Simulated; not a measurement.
BaSnO₃ (Pm-3m), r2SCAN with spin-orbit coupling, rigid bands run with an electronic-structure code. Band gap 1.57 eV, N_c = 2.28e18 cm⁻³ and N_v = 3.37e20 cm⁻³ at 300 K, conductivity masses of 0.201 mₑ (electrons) and 1.96 mₑ (holes). Take k_BT = 0.02585 eV.

Question: What thermal injection velocity √(2k_BT/πm) limits a ballistic channel?

Answer: 1.20e7 cm/s for electrons and 3.84e6 cm/s for holes, a ratio of √(m_h/m_e) = 3.12, for dilute carriers.

Question: Find the intrinsic carrier density and the intrinsic Fermi level.

Answer: n_i = √(N_c N_v) exp(−E_g/2k_BT) = 2.77e19 × exp(−30.37) = 1.8e6 cm⁻³. The level lies (k_BT/2) ln(N_v/N_c) = 65 meV from mid-gap (positive towards the conduction band). Each 0.1 eV added to the gap lowers n_i by a factor of 6.9.

Question: A film of it is 3 nm thick. Estimate the confinement energies in an infinite well.

Answer: ħ²π²/(2m t²) = 0.376 eV·nm²/(m/mₑ × t²) gives 208 meV for electrons and 21.3 meV for holes, so the gap would widen to about 1.80 eV. Finite barriers and nonparabolic bands lower this, and with several valleys or bands the heaviest mass along the normal sets the lowest level, not this average.

Rigid bands with the computed gap; masses take one relaxation time for all states.
